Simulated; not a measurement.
LaCl3 (P6₃/m, No. 176; cell taken from a computed entry)

The numbers are results of r²SCAN (plane waves, PAW), not measurements.

Numerical settings: plane-wave cutoff 500 eV, 6×6×10 k mesh (along the axes of the cell as run), Fermi–Dirac smearing 0.05 eV, scalar-relativistic PAW data made under PBE.

Cell (relaxed at this level):

LaCl$_{3}$ has the hexagonal space group P6₃/m (No. 176), Pearson symbol hP8. Cell: a = 7.5477 Å, b = 7.5477 Å, c = 4.3791 Å, α = 90.00°, β = 90.00°, γ = 120.00°. La on 2c has 9 Cl at 2.957–2.977 Å. Cl on 6h has 3 La at 2.957–2.977 Å (trigonal pyramidal). (Neighbours: up to the widest gap in distance over summed covalent radii, below 1.35, at either atom; cation-cation and far metal-metal contacts left out.)

- band gap = 4.34 eV (on the SCF k mesh)

Note: the relaxation could not lower the start's symmetry, so the cell can be a saddle point above a distorted one.

Spin–orbit coupling is not included.

The computed numbers hold no vibrational or temperature effects.

Cost on a shared machine: around 3 core-minutes (rough).
